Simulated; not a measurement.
```xyz
31
Lattice="24.0000 0.0000 0.0000 0.0000 24.5000 0.0000 0.0000 0.0000 2.7019" Properties=species:S:1:pos:R:3 pbc="T T T"
W      5.6441    10.0058     0.9034
W      5.6441    14.4942     0.9034
W      6.8785     7.8677     1.7984
W      6.7615    12.2500     1.8040
W      6.8785    16.6323     1.7984
W      8.0910     9.9931     2.7019
W      8.0910    14.5069     2.7019
W      9.3807     7.7133     0.8978
W      9.4038    12.2500     0.9264
W      9.3807    16.7867     0.8978
W     10.7656     5.6235     1.7984
W     10.7019    10.0016     1.7755
W     10.7019    14.4984     1.7755
W     10.7656    18.8765     1.7984
W     12.0000     7.7363     2.7019
W     12.0000    12.2500     0.0000
W     12.0000    16.7637     0.0000
W     13.2344     5.6235     0.9034
W     13.2981    10.0016     0.9264
W     13.2981    14.4984     0.9264
W     13.2344    18.8765     0.9034
W     14.6193     7.7133     1.8040
W     14.5962    12.2500     1.7755
W     14.6193    16.7867     1.8040
W     15.9090     9.9931     0.0000
W     15.9090    14.5069     0.0000
W     17.1215     7.8677     0.9034
W     17.2385    12.2500     0.8979
W     17.1215    16.6323     0.9034
W     18.3559    10.0058     1.7985
W     18.3559    14.4942     1.7985
```

Method: PBE (plane waves to 420 eV, PAW). Mesh 1×1×22. No spin polarisation, so a magnetic state wasn't tested. Isolated but for its images some 11 Å away. A model structure. Symmetry and one short period hold its shape; lower forms weren't sought. Values not marked SOC lack spin–orbit coupling. Buckling under compression is shut out by symmetry and the short period.

**Question.** Say what this body is, and give its properties.

**Answer.** Bare W wire along [111], 31 atoms a period. An idealised model, cut from the bulk lattice.
| Property | Result |
|---|---|
| largest distance between nuclei across the axis | 13.48 Å |
| energy over the bulk W | +956 meV/atom |
| PBE gap | none (under 0.01 eV) |
| work function (PBE) | 4.42 eV |
| axial stiffness dF/dε | 705 nN |
